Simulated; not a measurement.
A structure of monoclinic HfO2 with Ba and one O vacancy, 48 sites off equilibrium:

```
CELL_PARAMETERS angstrom
     10.32305     0.00000     0.00000
      0.00000    10.42402     0.00000
     -0.89830     0.00000     5.27654
ATOMIC_POSITIONS crystal
  Ba 0.09397 0.22257 0.75435
  Hf 0.13778 0.72870 0.71805
  Hf 0.64065 0.23174 0.70194
  Hf 0.63158 0.72337 0.71158
  Hf 0.36152 0.27119 0.31040
  Hf 0.36279 0.76512 0.30504
  Hf 0.86450 0.27720 0.25717
  Hf 0.86630 0.77283 0.29139
  Hf 0.36067 0.47364 0.80384
  Hf 0.36285 0.97963 0.80357
  Hf 0.86147 0.48993 0.77427
  Hf 0.84413 0.96987 0.78767
  Hf 0.15480 0.01050 0.24282
  Hf 0.13668 0.51562 0.21632
  Hf 0.63171 0.02065 0.20107
  Hf 0.63679 0.51828 0.20988
  O  0.02714 0.60320 0.86995
  O  0.53396 0.08266 0.84908
  O  0.53261 0.58349 0.85641
  O  0.47520 0.40435 0.15563
  O  0.46854 0.90666 0.15849
  O  0.98093 0.39283 0.06780
  O  0.96780 0.91222 0.11861
  O  0.46919 0.33225 0.66208
  O  0.46634 0.83446 0.65806
  O  0.95430 0.39623 0.53449
  O  0.97290 0.85843 0.63085
  O  0.02528 0.15567 0.25719
  O  0.03035 0.66221 0.36321
  O  0.54263 0.16085 0.35986
  O  0.53069 0.65696 0.35782
  O  0.24000 0.38126 0.01520
  O  0.22307 0.87122 0.98917
  O  0.73213 0.37447 0.97302
  O  0.72076 0.86815 0.97495
  O  0.28242 0.11283 0.05848
  O  0.27274 0.62795 0.04088
  O  0.76864 0.12429 0.01276
  O  0.77435 0.62945 0.02755
  O  0.27893 0.11024 0.53275
  O  0.27351 0.62439 0.54472
  O  0.80216 0.13030 0.54047
  O  0.77260 0.63189 0.52160
  O  0.23370 0.38449 0.48675
  O  0.22724 0.87112 0.49404
  O  0.71441 0.37704 0.47305
  O  0.72372 0.88190 0.47722
```

The numbers are results of PBE (plane waves to 420 eV, PAW), not measurements. Scalar-relativistic, without spin–orbit coupling. Its k-point mesh 2×2×4, Fermi–Dirac width 0.01 eV.

### Question
What forces act on the atoms (eV/Å, in the order given), and what is the pressure?

### Answer
```
atom      Fx      Fy      Fz
----  ------  ------  ------
Ba1    0.224   0.418  -0.078
Hf2   -0.016   0.027   0.293
Hf3    0.184  -0.062   0.300
Hf4    0.000   0.120   0.151
Hf5   -0.160  -0.133  -0.147
Hf6    0.014   0.010  -0.200
Hf7   -0.140  -0.114   0.218
Hf8   -0.053   0.209  -0.211
Hf9   -0.024  -0.051  -0.134
Hf10  -0.057  -0.064  -0.029
Hf11  -0.136  -0.163  -0.112
Hf12  -0.220   0.042  -0.152
Hf13  -0.116   0.105   0.130
Hf14   0.121   0.176   0.221
Hf15   0.174  -0.126   0.219
Hf16   0.064   0.026   0.131
O17   -0.136  -0.024   0.007
O18   -0.166   0.046  -0.019
O19   -0.131  -0.066  -0.036
O20    0.141   0.059  -0.040
O21    0.168   0.098   0.006
O22    0.000  -0.136  -0.052
O23    0.251   0.081  -0.100
O24    0.040  -0.003  -0.006
O25    0.143  -0.093   0.006
O26    0.629  -0.234   0.087
O27    0.186   0.134   0.051
O28    0.154  -0.013  -0.024
O29   -0.036  -0.085   0.045
O30   -0.235   0.033  -0.108
O31   -0.165   0.063   0.031
O32   -0.349  -0.328  -0.219
O33   -0.173   0.001  -0.003
O34   -0.140  -0.003  -0.076
O35   -0.066  -0.090   0.020
O36   -0.043   0.127  -0.071
O37    0.011  -0.038  -0.109
O38    0.162   0.121  -0.007
O39    0.051   0.037  -0.059
O40   -0.054   0.152   0.028
O41    0.112  -0.148  -0.098
O42    0.090  -0.034   0.029
O43    0.128  -0.098  -0.095
O44   -0.049  -0.042   0.114
O45   -0.117   0.070   0.059
O46   -0.109   0.014   0.031
O47   -0.154  -0.022   0.007
```

Pressure: 3.86 GPa.
